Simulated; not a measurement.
Consider a periodic stack without vacuum, TiAl3 (0 0 1) on monoclinic HfO2 (0 0 1) (film strained to the substrate, faces as cut): substrate slab Hf10O22, film Ti6Al22, surface cells [[0, 1], [-1, 0]] and [[-1, 1], [-1, -1]], film strained by -5.1 and -4.2 %, faces O/O and Al/Al as cut (like faces can put a slab off its formula). Its start:

```yaml
crystal:
  lattice:
    - [5.21201, 0.00000, 0.02467]
    - [0.00000, 5.16153, -0.04169]
    - [2.31645, 0.61335, 30.08740]
  atoms:
    - { symbol: Hf, position: [0.42566, 0.07252, 0.07309] }
    - { symbol: Hf, position: [0.91975, 0.64607, 0.08087] }
    - { symbol: O, position: [0.14673, 0.32766, 0.09433] }
    - { symbol: O, position: [0.68185, 0.38312, 0.05321] }
    - { symbol: O, position: [0.68978, 0.94577, 0.11681] }
    - { symbol: O, position: [0.19386, 0.86401, 0.12676] }
    - { symbol: O, position: [0.22429, 0.80514, 0.04163] }
    - { symbol: O, position: [0.73695, 0.90586, 0.03004] }
    - { symbol: Hf, position: [0.34802, 0.24353, 0.24426] }
    - { symbol: Hf, position: [0.46431, 0.72340, 0.17193] }
    - { symbol: Hf, position: [0.84156, 0.80740, 0.25903] }
    - { symbol: Hf, position: [0.96880, 0.16880, 0.15666] }
    - { symbol: O, position: [0.06016, 0.48077, 0.27082] }
    - { symbol: O, position: [0.74640, 0.48624, 0.14320] }
    - { symbol: O, position: [0.57988, 0.56902, 0.23247] }
    - { symbol: O, position: [0.23365, 0.39886, 0.18289] }
    - { symbol: O, position: [0.61308, 0.11119, 0.29010] }
    - { symbol: O, position: [0.11811, 0.02069, 0.30029] }
    - { symbol: O, position: [0.15116, 0.93933, 0.21335] }
    - { symbol: O, position: [0.66670, 0.03014, 0.20307] }
    - { symbol: Hf, position: [0.24832, 0.41148, 0.42237] }
    - { symbol: Hf, position: [0.37574, 0.88387, 0.34657] }
    - { symbol: Hf, position: [0.74642, 0.98703, 0.43037] }
    - { symbol: Hf, position: [0.88470, 0.32800, 0.33139] }
    - { symbol: O, position: [0.98565, 0.67530, 0.44983] }
    - { symbol: O, position: [0.66491, 0.65282, 0.32040] }
    - { symbol: O, position: [0.49002, 0.72885, 0.40912] }
    - { symbol: O, position: [0.13868, 0.56830, 0.35982] }
    - { symbol: O, position: [0.51391, 0.25481, 0.46187] }
    - { symbol: O, position: [0.01384, 0.15186, 0.47363] }
    - { symbol: O, position: [0.05404, 0.10958, 0.38658] }
    - { symbol: O, position: [0.56818, 0.19200, 0.37658] }
    - { symbol: Ti, position: [0.61097, 0.03397, 0.75177] }
    - { symbol: Ti, position: [0.11216, 0.53450, 0.75180] }
    - { symbol: Al, position: [0.61183, 0.53397, 0.75180] }
    - { symbol: Al, position: [0.11102, 0.03448, 0.75181] }
    - { symbol: Al, position: [0.04574, 0.82584, 0.50443] }
    - { symbol: Al, position: [0.45780, 0.27938, 0.52629] }
    - { symbol: Al, position: [0.51295, 0.77680, 0.53443] }
    - { symbol: Al, position: [0.95272, 0.32162, 0.53288] }
    - { symbol: Ti, position: [0.67926, 0.52965, 0.60506] }
    - { symbol: Ti, position: [0.19289, 0.05002, 0.60206] }
    - { symbol: Al, position: [0.69491, 0.03203, 0.60311] }
    - { symbol: Al, position: [0.18025, 0.55172, 0.60268] }
    - { symbol: Al, position: [0.39766, 0.78973, 0.67730] }
    - { symbol: Al, position: [0.89912, 0.28537, 0.67751] }
    - { symbol: Al, position: [0.89890, 0.78637, 0.67726] }
    - { symbol: Al, position: [0.39713, 0.28861, 0.67724] }
    - { symbol: Al, position: [0.82736, 0.78173, 0.82606] }
    - { symbol: Al, position: [0.32549, 0.27956, 0.82626] }
    - { symbol: Al, position: [0.32545, 0.78120, 0.82640] }
    - { symbol: Al, position: [0.82642, 0.28055, 0.82632] }
    - { symbol: Ti, position: [0.53747, 0.53687, 0.89846] }
    - { symbol: Ti, position: [0.04588, 0.01902, 0.90149] }
    - { symbol: Al, position: [0.54900, 0.03481, 0.90076] }
    - { symbol: Al, position: [0.03669, 0.51792, 0.90049] }
    - { symbol: Al, position: [0.23794, 0.79021, 0.97712] }
    - { symbol: Al, position: [0.79923, 0.23059, 0.99897] }
    - { symbol: Al, position: [0.73989, 0.73724, 0.97061] }
    - { symbol: Al, position: [0.29636, 0.29310, 0.96916] }
```

The start was prepared with a machine-learned potential, and the result is one local minimum, with the in-plane cell held and forces under 0.04 eV/Å; the film can end far from its bulk form.

Method: PBE (plane waves to 420 eV, PAW). No spin–orbit coupling; the runs are not spin-polarised; PBE gaps are too small against experiment. Its k-point mesh 5×5×1, Fermi–Dirac width 0.05 eV.

### Question
Predict the relaxed interface.

### Answer
- interface area: 26.9 Å²
- period: 29.51 Å
- gaps between the outermost planes at the two interfaces: 0.95 and 0.95 Å
- Al–Hf contacts across the interfaces within 1.22 times the sum of covalent radii: 12, mean 3.30 Å
- Al–O contacts across the interfaces within 1.22 times the sum of covalent radii: 8, mean 1.88 Å
